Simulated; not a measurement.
Cl on the 1x1 (110) surface of bcc Mo, one in a 2x1 cell, energies for each (14.1 Å²). The Cl atoms stand in dense rows, 2.7 Å apart, so the energies include strong repulsion between them and aren't those of a lone Cl. Energies are against ½ Cl2(g), without zero-point or thermal terms; each row is named by its start.

Level of theory: PBE (plane waves to 420 eV, PAW).

Slab: 8 Mo atoms, 6.5 Å thick at the start under the adsorbate (thin: gaps and levels are the slab's own); k 6x12x1, smearing 0.1 eV, dipole-corrected; 4 atoms held, the rest relaxed; each run with such symmetry as its start has, which holds Cl laterally in place at the top and bridge sites, so these needn't be minima; no spin, no spin-orbit, no U, no dispersion correction.

A negative adsorption energy means that the adsorbate is more stable on the surface than in its reference. Heights count from the host atoms within 0.3 Å of the top one.

```
starting site              E_ads (eV)  height (Å)  nearest host atom (Å)  bonded to  Δ work function (eV)  lateral drift (Å)
-------------------------  ----------  ----------  ---------------------  ---------  --------------------  -----------------
top Mo                          -1.66        2.37                Mo 2.28         Mo                  0.80                0.0
hollow Mo-Mo-Mo                 -2.21        1.87                Mo 2.46       3 Mo                 -0.30                0.2
bridge Mo-Mo (span 2.7 Å)       -1.98        2.12                Mo 2.42       2 Mo                  0.05                0.0
bridge Mo-Mo (span 3.2 Å)       -1.76        1.95                Mo 2.52       4 Mo                  0.03                0.0
```
